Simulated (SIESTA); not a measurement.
# A self-consistent single point of TiB₂ (P1, 3 atoms in the cell) with SIESTA

Method of the run: GGA PBE, numerical atomic orbitals TZP, PseudoDojo PBE standard norm-conserving potentials (rewritten from UPF to PSML) in SIESTA.

Input:

```
# files in the folder: Ti.psml B.psml (PseudoDojo PBE standard)
SystemName  TiB2
SystemLabel siesta

NumberOfAtoms                3
NumberOfSpecies              2
%block ChemicalSpeciesLabel
  1 22 Ti
  2 5 B
%endblock ChemicalSpeciesLabel
LatticeConstant              1.0 Ang
%block LatticeVectors
     1.515000000   -2.624057000    0.000000000
     1.515000000    2.624057000    0.000000000
     0.000000000    0.000000000    3.230000000
%endblock LatticeVectors
AtomicCoordinatesFormat      Fractional
%block AtomicCoordinatesAndAtomicSpecies
    -0.009328000   -0.001740000    0.003536000  1
     0.336013000    0.653917000    0.479017000  2
     0.673315000    0.347823000    0.517447000  2
%endblock AtomicCoordinatesAndAtomicSpecies

XC.functional                GGA
XC.authors                   PBE
PAO.BasisSize                TZP
PAO.EnergyShift              0.005 Ry
MeshCutoff                   300 Ry
%block kgrid.MonkhorstPack
    8   0   0  0.0
    0   8   0  0.0
    0   0   7  0.0
%endblock kgrid.MonkhorstPack
OccupationFunction           MP
OccupationMPOrder            0
ElectronicTemperature        0.2 eV

MaxSCFIterations             150
SCF.Mixer.Method             Pulay
SCF.Mixer.Weight             0.2
SCF.Mixer.History            6
SCF.DM.Tolerance             1.0E-04
Diag.ParallelOverK           true
WriteForces                  true
Charge.Mulliken              end
```

The program printed (abridged):

```
reinit: Reading from file input.fdf

reinit: System Name: TiB2
reinit: System Label: siesta

coor:   Atomic-coordinates input format  =     Fractional

siesta: Atomic coordinates (Bohr) and species
siesta:     -0.03169   0.03763   0.02158  1        1
siesta:      2.83411   1.57641   2.92383  2        2
siesta:      2.92345  -1.61403   3.15840  2        3

siesta: System type = bulk

initatomlists: Number of atoms, orbitals, and projectors:      3    59    34

siesta: ******************** Simulation parameters ****************************
redata: Spin configuration                          = none
redata: Time-Reversal Symmetry                      = T
redata: Number of Atomic Species                    =        2
redata: Mesh Cutoff                                 =   300.0000 Ry
redata: Net charge of the system                    =     0.0000 |e|
redata: Min. number of SCF Iter                     =        0
redata: Max. number of SCF Iter                     =      150
redata: SCF convergence failure will abort job
redata: SCF mix quantity                            = Hamiltonian
redata: Mix DM or H after convergence               =   F
redata: Recompute H after scf cycle                 =   F
redata: Mix DM in first SCF step                    =   T
redata: No kicks to SCF
redata: DM Mixing Weight for Kicks                  =     0.5000
redata: Require Harris convergence for SCF          =   F
redata: Harris energy tolerance for SCF             =     0.000100 eV
redata: Require DM convergence for SCF              =   T
redata: DM tolerance for SCF                        =     0.000100
redata: Require EDM convergence for SCF             =   F
redata: EDM tolerance for SCF                       =     0.001000 eV
redata: Require H convergence for SCF               =   T
redata: Hamiltonian tolerance for SCF               =     0.001000 eV
redata: Require (free) Energy convergence for SCF   =   F
   [... lines left out ...]
diag: Used triangular part                          = Lower
diag: Absolute tolerance                            =  0.100E-15
diag: Orthogonalization factor                      =  0.100E-05
diag: Memory factor                                 =  1.0000

superc: Internal auxiliary supercell:     9 x     9 x     5  =     405
superc: Number of atoms, orbitals, and projectors:   1215  23895  13770

                        Single-point calculation

superc: Internal auxiliary supercell:     9 x     9 x     5  =     405
superc: Number of atoms, orbitals, and projectors:   1215  23895  13770

outcell: Unit cell vectors (Ang):
        1.515000   -2.624057    0.000000
        1.515000    2.624057    0.000000
        0.000000    0.000000    3.230000

outcell: Cell vector modules (Ang)   :    3.030000    3.030000    3.230000
outcell: Cell angles (23,13,12) (deg):     90.0000     90.0000    120.0000
outcell: Cell volume (Ang**3)        :     25.6814
new_DM -- step:     1
Initializing Density Matrix...

Attempting to read DM from file... Failed...
DM filled with atomic data:

InitMesh: MESH = 30 x 30 x 36 = 32400
InitMesh: Mesh cutoff (required, used) =   300.000   343.322 Ry

stepf: Methfessel-Paxton step function
       Using Hermite-Gauss polynomials of order  0
        iscf     Eharris(eV)        E_KS(eV)     FreeEng(eV)     dDmax    Ef(eV) dHmax(eV)
   scf:    1    -1739.595089    -1772.435631    -1772.442016  1.653885 -6.582867 11.733598
   scf:    2    -1780.233714    -1777.109825    -1777.115817  0.188741 -7.267533  4.178257
   scf:    3    -1777.788590    -1777.804152    -1777.808950  0.105691 -7.790224  0.692050
   scf:    4    -1777.686881    -1777.787066    -1777.792307  0.044742 -7.610661  0.951228
   scf:    5    -1777.832253    -1777.825487    -1777.830589  0.020039 -7.721301  0.061737
   scf:    6    -1777.825630    -1777.825609    -1777.830732  0.002789 -7.714250  0.002580
   scf:    7    -1777.825609    -1777.825609    -1777.830733  0.000324 -7.714585  0.002496
   scf:    8    -1777.825600    -1777.825606    -1777.830732  0.000386 -7.713728  0.006470
   scf:    9    -1777.825609    -1777.825608    -1777.830733  0.000248 -7.714656  0.000462
   scf:   10    -1777.825608    -1777.825608    -1777.830733  0.000012 -7.714601  0.000027
SCF Convergence by DM+H criterion
max |DM_out - DM_in|         :     0.0000118610
max |H_out - H_in|      (eV) :     0.0000266633
SCF cycle converged after 10 iterations

Using DM_out to compute the final energy and forces

siesta: E_KS(eV) =            -1777.8256

siesta: E_KS - E_eggbox =     -1777.8256

siesta: Atomic forces (eV/Ang):
     1    0.349951   -0.395737   -0.244562
     2    0.462008    1.239766    0.847280
     3   -0.812847   -0.843435   -0.602875
   Tot   -0.000888    0.000595   -0.000157
   Max    1.239766
   Res    0.710461    sqrt( Sum f_i^2 / 3N )
   Max    1.239766    constrained

Stress tensor Voigt[x,y,z,yz,xz,xy] (kbar):       -6.62      -36.58       23.85       -2.17        0.03        6.59
(Free)E + p*V (eV/cell)    -1777.7274
Target enthalpy (eV/cell)    -1777.8307

siesta: Program's energy decomposition (eV):
siesta: Ebs     =      -506.422586
siesta: Eions   =      2721.165464
siesta: Ena     =       465.512437
siesta: Ekin    =       752.869579
siesta: Enl     =        18.458690
siesta: Eso     =         0.000000
siesta: Edftu   =         0.000000
siesta: DEna    =        12.954062
siesta: DUscf   =         0.843777
siesta: DUext   =         0.000000
siesta: Ex      =      -282.199178
siesta: Ec      =       -25.099511
siesta: Exc     =      -307.298689
siesta: Eharris =     -1777.825608
siesta: Etot    =     -1777.825608
siesta: FreeEng =     -1777.830733

siesta: Atomic forces (eV/Ang):
siesta:      1    0.349951   -0.395737   -0.244562
siesta:      2    0.462008    1.239766    0.847280
siesta:      3   -0.812847   -0.843435   -0.602875
siesta: ----------------------------------------
siesta:    Tot   -0.000888    0.000595   -0.000157

siesta: Stress tensor (static) (eV/Ang**3):
siesta:    -0.004130    0.004113    0.000020
siesta:     0.004113   -0.022829   -0.001354
siesta:     0.000020   -0.001354    0.014886

siesta: Cell volume =         25.681383 Ang**3

siesta: Pressure (static):
siesta:                Solid            Molecule  Units
siesta:           0.00004383         -0.00016508  Ry/Bohr**3
siesta:           0.00402438         -0.01515731  eV/Ang**3
siesta:           6.44777455        -24.28468398  kBar

mulliken: Atomic and Orbital Populations:

Species: Ti
Atom  Qatom  Qorb
               3s      4s      4s      4s      3py     3pz     3px     4py
               4pz     4px     3dxy    3dyz    3dz2    3dxz    3dx2-y2 3dxy
               3dyz    3dz2    3dxz    3dx2-y2 3dxy    3dyz    3dz2    3dxz
               3dx2-y2
   1 11.287   1.891  -0.292   0.762  -0.545   1.930   1.922   1.929   0.469
              0.527   0.440   0.459   0.050   0.383  -0.030   0.405  -0.026

              0.051  -0.041   0.079  -0.018   0.096   0.302   0.088   0.341

              0.113

Species: B
Atom  Qatom  Qorb
               2s      2s      2s      2py     2pz     2px     2py     2pz
               2px     2py     2pz     2px     3Pdxy   3Pdyz   3Pdz2   3Pdxz
               3Pdx2-y2
   2  3.357  -0.054   0.091   0.803  -0.089   0.146  -0.157   0.422   0.152
              0.428   0.363   0.556   0.396   0.066   0.058   0.061   0.052

              0.062
   3  3.356  -0.052   0.086   0.807  -0.115   0.143  -0.133   0.435   0.153
              0.416   0.373   0.559   0.387   0.066   0.056   0.061   0.053

              0.062

mulliken: Qtot =       18.000

Mulliken Atomic Populations:
Atom #   charge [q] valence [e]  Species
     1     0.713412   11.286588  Ti
     2    -0.357062    3.357062  B
     3    -0.356350    3.356350  B
 Total    -0.000000
```

The run converged in 10 iterations.

The starting cell has typed, rounded lattice constants, without a prior relaxation at this level. Its atoms were displaced at random from the sites of space group no. 191. Spin polarisation is off. Values carry the incompleteness of an atom-centred basis. Forces in this geometry exceed 1 eV/Å.

Cost on one core of a shared machine: roughly 2 min.
